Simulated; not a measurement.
**NH2 on the (100) surface of germanium (p(2x2) alternately buckled dimers; a constructed slab, bottom: dihydride, held), one in a cell of 66 Å², started at the site 'hollow Ge-Ge-Ge-Ge over Ge at depth 3.2 Å'**

All values below come from PBE (plane waves to 420 eV, PAW).

Set-up: 43 atoms, 11.3 Å thick at the start with caps and adatoms under the adsorbate (thin: gaps and levels are the slab's own); mesh 3x3x1; 0.01 eV smearing; dipole correction on; 24 atoms held, the rest relaxed; no symmetry held; spin-polarised, ending with about 0.3 μB a cell, a value that depends on the mesh; orders that need a larger cell were not tried, no spin-orbit, no U, no dispersion correction. The slab shows no gap over 0.04 eV on its mesh. At the end it is bonded to Ge. In PBE this state lies 0.08 eV over the lowest of the starts that converged ('bridge Ge-Ge (span 4.1 Å)').

- adsorption energy against NH3(g) − ½ H2(g): 104 meV
- work function of the top face: 4.32 eV
- change of the work function: -0.22 eV
- change of the step from the bottom to the top vacuum level, against the clean slab: -0.14 eV
- energy released by relaxation: 2.00 eV
- height of the binding atom over the mean of the host atoms within 0.3 Å of the top one: 1.464 Å
- nearest host atoms of the binding atom: Ge at 1.88 Å, Ge at 3.54 Å, Ge at 3.62 Å
- largest move of a host atom: 0.60 Å
- caution: the clean host was not checked against rearrangement in a larger or rattled cell
- note: in the relaxation the adsorbate left its starting site by 2.3 Å
- cost: about 4 core-hours (a rough figure)

A negative adsorption energy means that the adsorbate is more stable on the surface than in its reference.
